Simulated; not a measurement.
# hypothetical diamond Cr with two functionals, 4 layers

Consider Cr in the diamond structure (space group Fd-3m, No. 227; a = 5.0948 Å; non-magnetic; a hypothetical phase, not in the database extracts checked). Axes: x, y, z lie along the cube axes.

(Cell as relaxed with PBE.)

Levels (PAW): PBE (420 eV, no SOC); PBEsol (420 eV, no spin-orbit coupling).

Each level relaxes its own structure.

```
base                      PBE    PBEsol
-------------------  --------  --------
volume per atom      16.53 Å³  15.70 Å³
lattice parameter a   5.095 Å   5.008 Å
band gap                 zero      zero
```

Now apply this change: a free-standing slab of 4 layers (8 atoms, 2 a layer) is cut normal to [110], with 15 Å of vacuum and the in-plane cell held at bulk. The slab is treated as non-magnetic.

| quantity | PBE | PBEsol |
|---|---|---|
| shortest interatomic distance | 1.652 Å | … |
| band gap | zero | … |

**Question.** Predict the PBEsol column.

**Answer.** 
- shortest interatomic distance, PBEsol: 1.641 Å
- band gap, PBEsol: zero

PBE's shortest interatomic distance lies 0.011 Å above PBEsol's (0.7 %); the two agree on the band gap. Neither level is exact; PBEsol is the comparison here, not a measurement.

Whether these cells are dynamically stable was not tested. Starting moments died away, wholly or in part, for the base; another magnetic solution may exist. The final runs are not spin-polarised. For the slabs no magnetic state was tried, though one may lie lower and have other bond lengths.
